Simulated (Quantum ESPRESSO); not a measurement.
Quantum ESPRESSO on TmCo2 (R3m, 6 atoms in the cell)

No slip was planted in this input, yet its SCF did not converge at the first settings. Method: DFT, PBEsol, plane waves, SSSP 1.1.2 efficiency (PBE) pseudopotentials.

The input file:

```fortran
&control
  calculation = 'scf',
  prefix = 'tmco2',
  outdir = './work',
  pseudo_dir = './',
  tprnfor = .true.,
  tstress = .true.,
/
&system
  ibrav = 0,
  nat = 6,
  ntyp = 2,
  ecutwfc = 50,
  ecutrho = 400,
  occupations = 'smearing',
  smearing = 'fd',
  degauss = 0.0073499,
  nspin = 2,
  starting_magnetization(1) = 0.087,
  starting_magnetization(2) = 0.176,
  input_dft = 'pbesol',
/
&electrons
  conv_thr = 1.0d-10,
  mixing_beta = 0.2,
/
ATOMIC_SPECIES
Tm   168.9342  Tm.GGA-PBE-paw-v1.0.UPF
Co    58.9332  Co_pbe_v1.2.uspp.F.UPF
ATOMIC_POSITIONS crystal
Tm    0.0040980000    0.0040980000    0.0040980000
Tm    0.2500000000    0.2500000000    0.2500000000
Co    0.6250000000    0.6250000000    0.6250000000
Co    0.1250000000    0.6250000000    0.6250000000
Co    0.6250000000    0.6250000000    0.1250000000
Co    0.6250000000    0.1250000000    0.6250000000
K_POINTS automatic
3 3 3  0 0 0
CELL_PARAMETERS angstrom
   0.0000000000     3.5217530000     3.5217530000
   3.5217530000     0.0000000000     3.5217530000
   3.5217530000     3.5217530000     0.0000000000
```

Output, abridged:

```
     Self-consistent Calculation

     iteration #  1     ecut=    50.00 Ry     beta= 0.20

     total energy              =   -3045.50594020 Ry
     estimated scf accuracy    <      58.62300771 Ry

     total magnetization       =    16.06 Bohr mag/cell
     absolute magnetization    =    16.38 Bohr mag/cell

     iteration #  2     ecut=    50.00 Ry     beta= 0.20

     total energy              =   -3066.83993803 Ry
     estimated scf accuracy    <     104.82178686 Ry

     total magnetization       =     6.05 Bohr mag/cell
     absolute magnetization    =     6.16 Bohr mag/cell

     iteration #  3     ecut=    50.00 Ry     beta= 0.20

     total energy              =   -3069.24389343 Ry
     estimated scf accuracy    <       8.54668071 Ry

     total magnetization       =     6.74 Bohr mag/cell
     absolute magnetization    =     8.22 Bohr mag/cell

   [... 95 blocks of this kind left out ...]

     iteration # 99     ecut=    50.00 Ry     beta= 0.20

     total energy              =   -3068.50967479 Ry
     estimated scf accuracy    <       0.07883316 Ry

     total magnetization       =     6.00 Bohr mag/cell
     absolute magnetization    =     7.61 Bohr mag/cell

     iteration #100     ecut=    50.00 Ry     beta= 0.20

     total energy              =   -3068.51327544 Ry
     estimated scf accuracy    <       0.21373972 Ry

     total magnetization       =     6.33 Bohr mag/cell
     absolute magnetization    =     7.89 Bohr mag/cell
     End of self-consistent calculation

     convergence NOT achieved after 100 iterations: stopping

   JOB DONE.
```

**Question.** Which changes of the SCF settings fix it?

**Answer.** One answer among several that fit: Convergence came with: mixing_beta: 0.2 → 0.8; mixing_beta: 0.2 → 0.5; mixing_beta: 0.2 → 0.4.

```
change                         ending  iterations  energy (eV/atom)  net moment (μB/atom)
----------------------  -------------  ----------  ----------------  --------------------
mixing_beta: 0.2 → 0.8      converged          79        -6958.2513                  1.22
mixing_beta: 0.2 → 0.5      converged          78        -6958.2513                  1.22
mixing_beta: 0.2 → 0.4      converged          76        -6958.2513                  1.22
mixing_beta: 0.2 → 0.1  not converged         100                 –                     –
```

The run at mixing_beta 0.1 was cut off at 100 iterations with an estimated accuracy of 1e-8 Ry, so it was slow rather than stuck. All runs started with parallel Tm and Co spins and no Hubbard U on the 4f shell. Spins of heavy rare earths normally couple antiparallel to those of cobalt, so the energy and net moment shown shouldn't be taken as those of the magnetic ground state.

The starting cell comes from a database of computed structures (which also holds hypothetical and non-ambient phases and stackings), without a prior relaxation at this level. Its lattice was rescaled by up to half a per cent. One atom was moved a little off its site on purpose.
